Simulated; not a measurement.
Band gap of BaF2 (model structure, started from the HfO2 type, Fm-3m, No. 225, 12 atoms in the cell) at several levels of theory

No measured value is used here.

| level (code) | value (eV) | cell (Å³/atom) |
|---|---|---|
| LDA | ? | 18.41 |
| PBEsol+SOC | 6.81 (indirect) | 19.27 |
| r²SCAN+SOC | 7.52 (indirect) | 19.27 |
| r²SCAN+rVV10 | 7.30 | 19.51 |
| HSE06 | 8.89 | 19.27 |

Fill in the missing entries.


- LDA, value (eV): 6.76

Computed values are for a static lattice. Spin–orbit coupling is included only where a level's name says +SOC; with heavier elements it mostly lowers gaps and can invert bands.  PBEsol+SOC, r²SCAN+SOC: the gap is read on the k mesh or supercell of the run alone and can be too large. Values are at the PBEsol cell; LDA at the level's own relaxed cell; r²SCAN+rVV10 at the level's own equilibrium cell. Cutoffs and k meshes differ between the levels. The program's density-functional and Hartree–Fock values are scalar-relativistic unless marked +SOC, with PAW data made under PBE.

A model structure was made by putting elements into a prototype or built by hand; here it ended with the formula and space group of a phase in our tables.
